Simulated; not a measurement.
# A series of runs on the (110) slab of ZrB2 (cut from a parent of space group no. 191; 21 atoms in the cell)

```
ZrB2
1.0
    3.55239     0.00000     0.00000
    0.00000     5.48631     0.00000
    0.00000     0.00000    19.50250
Zr B
7 14
Cartesian
 -0.07929   2.29130   5.03648
  0.02871   4.82285   6.44587
 -0.05496   2.22607   8.14021
 -0.18678   4.88070   9.75496
  0.02090   2.23728  11.29871
  0.00276   4.92904  13.03590
  0.17915   2.15009  14.55653
  1.81016   4.03461   5.11176
  1.79923   0.23050   4.95960
  1.72108   1.31100   6.57104
  1.78152   3.02856   6.59879
  1.75553   4.09375   8.19825
  1.81675   0.24021   8.15905
  1.65460   1.27957   9.78596
  1.81173   3.17957   9.80457
  1.79701   4.07051  11.31716
  1.67381   0.32469  11.37768
  1.83912   1.11728  12.91067
  1.83883   3.01051  12.85199
  1.85430   4.03016  14.45229
  1.80257   0.48733  14.40899
```

Base run A: PBE, PAW files, self-consistent single point.

Its settings: kpoints.mp_grid.grid = 5 3 1; hamiltonian.xc = pbe; hamiltonian.pseudopotentials = {kind: paw} (the program's default PAW files); scf.occupations.method = methfessel_paxton; scf.occupations.width = 0.1 eV.

The starting cell comes from a database of computed structures (which also holds hypothetical and non-ambient phases and stackings), without a prior relaxation at this level. The slab is cut from that crystal, and its faces are unrelaxed. Its atoms were displaced at random. Spin polarisation is off, though cut faces can carry moments; the slab shows no gap. In the base run, forces exceed 1 eV/Å. Without a gap this mesh is coarse (it stands for a supercell whose shortest in-plane vector is 16 Å).

ΔF is the free energy per atom less that of run A. 

Run A gave: largest force (eV/Å) 3.870; TS (meV/atom) -0.2.

Runs:
- B: scf.occupations.method, scf.occupations.width = gaussian, 0.2 eV
- C: scf.occupations.method, scf.occupations.width = gaussian, 0.3 eV
- D: scf.occupations.method, scf.occupations.width = fermi_dirac, 0.05 eV
- E: scf.occupations.method, scf.occupations.width = fermi_dirac, 0.1 eV
- F: scf.occupations.method, scf.occupations.width = methfessel_paxton, 0.3 eV
- G: scf.occupations.method, scf.occupations.width = cold, 0.1 eV
- H: scf.occupations.method, scf.occupations.width = cold, 0.3 eV

Question: What does run D change against A?

Answer: The free energy falls by 1.6 meV/atom and the largest force goes from 3.870 to 3.850 eV/Å.

Question: What does run F change against A?

Answer: The free energy is nearly the same (within 1 meV/atom) and the largest force goes from 3.870 to 3.835 eV/Å.

```csv
run,ΔF (meV/atom),largest force (eV/Å),TS (meV/atom)
A,0.00,3.870,-0.2
B,-4.0,3.834,8.4
C,-9.1,3.825,17.6
D,-1.62,3.850,3.3
E,-6.6,3.831,12.9
F,-0.27,3.835,2.4
G,0.16,3.858,-0.7
H,0.00,3.829,2.1
```

Keys are those of the program.
